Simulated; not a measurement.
Starting structure for a constructed model of the (111)B surface of 3C silicon carbide, C-terminated, (√3x√3)R30° In adatom at T4 (bottom of the slab: 3 H on 3 bottom sites).

```
CELL_PARAMETERS angstrom
      4.64569     2.68219     0.00000
     -4.64569     2.68219     0.00000
      0.00000     0.00000    28.00000
ATOMIC_POSITIONS crystal
  Si 0.00000 0.33333 0.34399
  Si 0.33333 0.00000 0.34399
  Si 0.66667 0.66667 0.34399
  C  0.00000 0.66667 0.36657
  C  0.33333 0.33333 0.36657
  C  0.66667 0.00000 0.36657
  Si 0.00000 0.66667 0.43431
  Si 0.33333 0.33333 0.43431
  Si 0.66667 0.00000 0.43431
  C  0.00000 0.00000 0.45689
  C  0.33333 0.66667 0.45689
  C  0.66667 0.33333 0.45689
  Si 0.00000 0.00000 0.52462
  Si 0.33333 0.66667 0.52462
  Si 0.66667 0.33333 0.52462
  C  0.00000 0.33333 0.54720
  C  0.33333 0.00000 0.54720
  C  0.66667 0.66667 0.54720
  Si 0.00000 0.33333 0.61494
  Si 0.33333 0.00000 0.61494
  Si 0.66667 0.66667 0.61494
  C  0.00000 0.66667 0.63751
  C  0.33333 0.33333 0.63751
  C  0.66667 0.00000 0.63751
  H  0.00000 0.33333 0.29114
  H  0.33333 0.00000 0.29114
  H  0.66667 0.66667 0.29114
  In 0.00000 0.33333 0.70886
```

All values below come from PBE (plane waves to 420 eV, PAW).

Slab: 28 atoms, 11.7 Å thick at the start with caps and adatoms (thin: gaps and levels are the slab's own); k 6x6x1, smearing 0.025 eV, dipole-corrected; 6 atoms held, the rest relaxed; start symmetry kept, larger cells not searched; no spin, no spin-orbit, no U. Held atoms (counted from 1): 1, 2, 3, 4, 5, 6.

**Question.** Which atoms move most when this structure relaxes, how far, and what energy is gained?

**Answer.** the energy falls by 0.64 eV. In PBE it lies 0.12 eV a 1x1 cell over the lowest computed structure of the same composition ((√3x√3)R30° In adatom at H3). Moves over a fifth of the largest (Å, atoms counted from 1):

| atom | Δx | Δy | Δz |
|---|---|---|---|
| In28 | 0.00 | 0.00 | -0.31 |
| Si19 | 0.00 | 0.00 | -0.16 |
| Si20 | 0.00 | 0.00 | 0.13 |
| Si21 | 0.00 | 0.00 | 0.13 |
| C16 | 0.00 | 0.00 | -0.12 |
| C22 | 0.05 | -0.03 | -0.05 |
| C23 | -0.05 | -0.03 | -0.05 |
| C24 | 0.00 | 0.06 | -0.05 |

Path of the relaxation:

| step | E − E_final (eV) |
|---|---|
| 1 | 0.636 |
| 2 | 0.147 |
| 3 | 0.020 |
| 4 | 0.001 |
| 5 | 0.000 |
| 6 | 0.000 |
